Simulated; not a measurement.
## Li, alloy series

Base system: Li in the bcc (W type) structure (space group Im-3m, No. 229; a = 3.435 Å).

The other end (x = 1) is Na in the bcc (W type) structure (space group Im-3m, No. 229): 36.91 Å³/atom, gap zero.

Na replaces a fraction x of Li; each row is one arrangement (x, atoms in the cell, starting space group or random), fully relaxed.

Levels (PAW): PBE (420 eV, without spin-orbit coupling); PBEsol (420 eV, no SOC).

The base cell above is that of PBE; each level relaxes its own structures.

```csv
case,"volume per atom, PBE","volume per atom, PBEsol"
"x(Na) = 0.333, 3 atoms, I4/mmm",25.59 Å³,(withheld)
"x(Na) = 0.5, 4 atoms, P2_1/m",28.48 Å³,28.15 Å³
"x(Na) = 0.75, 4 atoms, Immm",32.71 Å³,32.20 Å³
"x(Na) = 0.75, 4 atoms, R-3m",32.66 Å³,(withheld)
```

Task: Complete the table.

Result: 
- x(Na) = 0.333, 3 atoms, I4/mmm, volume per atom, PBEsol: 25.35 Å³
- x(Na) = 0.75, 4 atoms, R-3m, volume per atom, PBEsol: 32.17 Å³

PBE lies above PBEsol in every row, by 0.24 Å³ to 0.50 Å³. They put the cases in the same order.

These are small ordered cells, not random alloys; other orderings at the same x differ. Whether these cells are dynamically stable was not tested. Under x(Na) = 0.333, 3 atoms, I4/mmm and x(Na) = 0.333, 3 atoms, I4/mmm the cell changed shape so far that it is another structure.
